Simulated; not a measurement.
A structure of Co-slab on TaN(111), N-ended-slab (a run towards one local minimum of the spacing) (layers strained to one cell; started ferromagnetic) off equilibrium:

```
CELL_PARAMETERS angstrom
      6.24719     0.00000     0.00000
     -3.12360     5.41023     0.00000
      0.00000     0.00000    33.24400
ATOMIC_POSITIONS crystal
  N  0.16667 0.33333 0.27073
  N  0.16667 0.83333 0.27073
  N  0.66667 0.33333 0.27073
  N  0.66667 0.83333 0.27073
  Ta 0.33333 0.16667 0.30893
  Ta 0.33333 0.66667 0.30893
  Ta 0.83333 0.16667 0.30893
  Ta 0.83333 0.66667 0.30893
  N  0.00000 0.00000 0.34714
  N  0.00000 0.50000 0.34714
  N  0.50000 0.00000 0.34714
  N  0.50000 0.50000 0.34714
  Ta 0.16667 0.33333 0.38535
  Ta 0.16667 0.83333 0.38535
  Ta 0.66667 0.33333 0.38535
  Ta 0.66667 0.83333 0.38535
  N  0.33333 0.16667 0.42356
  N  0.33333 0.66667 0.42356
  N  0.83333 0.16667 0.42356
  N  0.83333 0.66667 0.42356
  Ta 0.00000 0.00000 0.46176
  Ta 0.00000 0.50000 0.46176
  Ta 0.50000 0.00000 0.46176
  Ta 0.50000 0.50000 0.46176
  N  0.16667 0.33333 0.49997
  N  0.16667 0.83333 0.49997
  N  0.66667 0.33333 0.49997
  N  0.66667 0.83333 0.49997
  Co 0.42857 0.28571 0.54924
  Co 0.57143 0.71429 0.54924
  Co 0.71429 0.14286 0.54924
  Co 0.85714 0.57143 0.54924
  Co 0.00000 0.00000 0.54924
  Co 0.14286 0.42857 0.54924
  Co 0.28571 0.85714 0.54924
  Co 0.47619 0.09524 0.60925
  Co 0.61905 0.52381 0.60925
  Co 0.76190 0.95238 0.60925
  Co 0.90476 0.38095 0.60925
  Co 0.04762 0.80952 0.60925
  Co 0.19048 0.23810 0.60925
  Co 0.33333 0.66667 0.60925
  Co 0.42857 0.28571 0.66926
  Co 0.57143 0.71429 0.66926
  Co 0.71429 0.14286 0.66926
  Co 0.85714 0.57143 0.66926
  Co 0.00000 0.00000 0.66926
  Co 0.14286 0.42857 0.66926
  Co 0.28571 0.85714 0.66926
  Co 0.47619 0.09524 0.72927
  Co 0.61905 0.52381 0.72927
  Co 0.76190 0.95238 0.72927
  Co 0.90476 0.38095 0.72927
  Co 0.04762 0.80952 0.72927
  Co 0.19048 0.23810 0.72927
  Co 0.33333 0.66667 0.72927
```
Starting moments (μB, in the order of the record's atoms N N N N Ta Ta Ta Ta N N N N Ta Ta Ta Ta N N N N Ta Ta Ta Ta N N N N Co Co Co Co Co Co Co Co Co Co Co Co Co Co Co Co Co Co Co Co Co Co Co Co Co Co Co Co): 0.0 0.0 0.0 0.0 0.0 0.0 0.0 0.0 0.0 0.0 0.0 0.0 0.0 0.0 0.0 0.0 0.0 0.0 0.0 0.0 0.0 0.0 0.0 0.0 0.0 0.0 0.0 0.0 1.7 1.7 1.7 1.7 1.7 1.7 1.7 1.7 1.7 1.7 1.7 1.7 1.7 1.7 1.7 1.7 1.7 1.7 1.7 1.7 1.7 1.7 1.7 1.7 1.7 1.7 1.7 1.7.

The numbers are results of PBE+D3(BJ) (plane waves to 420 eV, PAW), not measurements. Spin–orbit coupling is left out. Its k-point mesh 6×6×1, Fermi–Dirac width 0.05 eV. A dipole correction is on.

Question: What forces act on the atoms (eV/Å, in the order given)?

Answer: 
```tsv
atom	Fx	Fy	Fz
N1	-0.007	0.008	4.824
N2	0.011	0.002	4.824
N3	0.000	0.000	4.843
N4	-0.003	-0.011	4.824
Ta5	-0.036	-0.022	-5.325
Ta6	0.000	0.000	-5.355
Ta7	0.037	-0.020	-5.325
Ta8	-0.001	0.043	-5.325
N9	0.000	0.000	0.160
N10	0.011	0.032	0.209
N11	0.023	-0.026	0.209
N12	-0.034	-0.007	0.209
Ta13	-0.052	-0.123	0.427
Ta14	-0.081	0.107	0.427
Ta15	0.000	0.000	0.466
Ta16	0.133	0.016	0.427
N17	0.001	0.030	0.256
N18	0.000	0.000	0.199
N19	-0.027	-0.014	0.256
N20	0.025	-0.016	0.256
Ta21	0.000	0.000	1.455
Ta22	0.088	0.182	1.690
Ta23	0.113	-0.168	1.690
Ta24	-0.202	-0.014	1.690
N25	0.506	-0.847	-3.018
N26	-0.987	-0.015	-3.018
N27	0.000	0.000	-1.072
N28	0.480	0.862	-3.018
Co29	0.197	0.380	-0.347
Co30	-0.198	-0.292	0.823
Co31	-0.428	-0.019	-0.347
Co32	0.230	-0.361	-0.347
Co33	0.000	0.000	-0.384
Co34	-0.153	0.317	0.823
Co35	0.352	-0.026	0.823
Co36	-0.011	-0.005	-0.451
Co37	0.001	0.013	-0.451
Co38	0.011	-0.034	-0.409
Co39	0.010	-0.007	-0.451
Co40	0.024	0.026	-0.409
Co41	-0.035	0.008	-0.409
Co42	0.000	0.000	-0.267
Co43	-0.016	-0.011	0.283
Co44	-0.011	-0.012	0.364
Co45	0.017	-0.008	0.283
Co46	-0.001	0.019	0.283
Co47	0.000	0.000	0.338
Co48	-0.005	0.016	0.364
Co49	0.016	-0.004	0.364
Co50	0.005	-0.003	0.238
Co51	-0.005	-0.003	0.238
Co52	-0.006	-0.011	0.234
Co53	0.000	0.005	0.238
Co54	0.013	0.000	0.234
Co55	-0.007	0.011	0.234
Co56	0.000	0.000	0.229
```
